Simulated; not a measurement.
Start from MgB₂ (space group P6/mmm, No. 191; relaxed with 0.1 eV smearing).

```yaml
crystal:
  lattice:
    - [3.07530, 0.00000, 0.00000]
    - [-1.53765, 2.66329, 0.00000]
    - [0.00000, 0.00000, 3.52482]
  atoms:
    - { symbol: Mg, position: [0.00000, 0.00000, 0.00000] }
    - { symbol: B, position: [0.66667, 0.33333, 0.50000] }
    - { symbol: B, position: [0.33333, 0.66667, 0.50000] }
```

Cartesian axes are those of the cell as printed.

Method: PBE, without spin-orbit coupling.

The change: the cell is stretched by 1.00 % along x with no lateral relaxation, atoms relaxed at fixed cell.

Predict the stress tensor and what it implies for the stiffness.

Stress of the strained cell less that of the base (GPa, compression positive):
```
   -4.2     0.0     0.0
    0.0    -0.5     0.0
    0.0     0.0    -0.3
```

Then −Δσ_ii/ε with ε = 0.0100 gives relaxed-ion elastic constants: C11 ≈ 420 GPa, C12 ≈ 52 GPa and C13 ≈ 32 GPa.

Stability against distortions was not tested. All final runs are without spin polarisation.
